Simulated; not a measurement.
Starting structure for C on the 1x1 (101) (indexed on the two-atom tetragonal cell) surface of TiAl (cut with top plane Al + Ti), one in a 2x1 cell, started at the site 'hollow Al-Ti-Ti over Al at depth 2.4 Å'.

```
CELL_PARAMETERS angstrom
      5.65099     0.00000     0.00000
      0.00000     4.95231     0.00000
      0.00000     0.00000    26.00000
ATOMIC_POSITIONS crystal
  Al 0.00000 0.66085 0.36361
  Al 0.50000 0.66085 0.36361
  Ti 0.25000 0.16285 0.36891
  Ti 0.75000 0.16285 0.36891
  Al 0.00000 0.34787 0.45491
  Al 0.50000 0.34787 0.45491
  Ti 0.25000 0.84801 0.45596
  Ti 0.75000 0.84801 0.45596
  Al 0.00000 0.02454 0.54509
  Al 0.50000 0.02454 0.54509
  Ti 0.25000 0.52440 0.54404
  Ti 0.75000 0.52440 0.54404
  Al 0.00000 0.71156 0.63639
  Al 0.50000 0.71156 0.63639
  Ti 0.25000 0.20957 0.63109
  Ti 0.75000 0.20957 0.63109
  C  0.00000 0.04227 0.69947
```

The numbers are results of PBE (plane waves to 420 eV, PAW), not measurements.

Slab: 17 atoms, 7.1 Å thick at the start under the adsorbate (thin: gaps and levels are the slab's own); k 5x6x1, smearing 0.1 eV, dipole-corrected; 8 atoms held, the rest relaxed; held to the start's symmetry, so lower structures may exist; no spin, no spin-orbit, no U, no dispersion correction. Held atoms (counted from 1): 1, 2, 3, 4, 5, 6, 7, 8.

Task: Which atoms move most when this structure relaxes, how far, and what energy is gained?

Result: the energy falls by 2.18 eV. At the end it is bonded to Al + 2 Ti. In PBE it is, or lies within 0.03 eV of, the lowest of the starts that converged. Moves over a fifth of the largest (Å, atoms counted from 1):

```json
[
 {"atom": "C17", "Δx": "0.00", "Δy": "0.04", "Δz": "-0.65"}
]
```

Path of the relaxation:

| step | E − E_final (eV) | largest force component (eV/Å) |
|---|---|---|
| 1 | 2.183 | 4.240 |
| 2 | 0.952 | 3.788 |
| 3 | 0.199 | 1.498 |
| 4 | 0.021 | 0.255 |
| 5 | 0.002 | 0.066 |
| 6 | 0.000 | 0.018 |
